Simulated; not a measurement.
# (Ru,Os)Si: Os3RuSi4

A 16-atom cell of (Ru,Os)Si started in the FeSi (B20) type structure, site fractions Ru 0.250, Os 0.750, short-range order -0.11 in the first shell of the mixed sites (0 is random, a negative value favours unlike neighbours), space group P1 at the end.

The mixing enthalpy is taken against the end members in the FeSi (B20) type type (which need not be the stable form of RuSi and OsSi), relaxed in the same cell and mesh.

These are PBE (plane waves to 420 eV, PAW) values and carry that method's errors. Scalar-relativistic, without spin–orbit coupling; the runs are not spin-polarised. Its k-point mesh 7×6×6, Fermi–Dirac width 0.05 eV.

| Item | Value |
|---|---|
| volume per atom | 13.60 Å³ |
| Os–Si bonds | 2.571 Å on average, from 2.378 to 2.792 (42) |
| Ru–Si bonds | 2.563 Å on average, from 2.372 to 2.781 (14) |
| mixing enthalpy per site of the mixed sublattice | -9 meV |
| departure of the mean lattice parameter from Vegard's line | under 0.15 %, inside the noise of the relaxations |

```yaml
crystal:
  lattice:
    - [4.77419, -0.00301, 4.77447]
    - [-0.00383, 4.77421, 4.77528]
    - [0.00368, -4.77273, 4.77380]
  atoms:
    - { symbol: Ru, position: [0.87572, 0.06291, 0.43836] }
    - { symbol: Os, position: [0.87397, 0.56220, 0.93667] }
    - { symbol: Ru, position: [0.62590, 0.31089, 0.93635] }
    - { symbol: Os, position: [0.62419, 0.81389, 0.43874] }
    - { symbol: Os, position: [0.37646, 0.56157, 0.68768] }
    - { symbol: Os, position: [0.37310, 0.06391, 0.18753] }
    - { symbol: Os, position: [0.12289, 0.06154, 0.93946] }
    - { symbol: Os, position: [0.12745, 0.56323, 0.43544] }
    - { symbol: Si, position: [0.16540, 0.41879, 0.07997] }
    - { symbol: Si, position: [0.16194, 0.91924, 0.58226] }
    - { symbol: Si, position: [0.33703, 0.24598, 0.58178] }
    - { symbol: Si, position: [0.33585, 0.74384, 0.08343] }
    - { symbol: Si, position: [0.66526, 0.91975, 0.75334] }
    - { symbol: Si, position: [0.66313, 0.41727, 0.25347] }
    - { symbol: Si, position: [0.83752, 0.41637, 0.58258] }
    - { symbol: Si, position: [0.83420, 0.91862, 0.08294] }
```
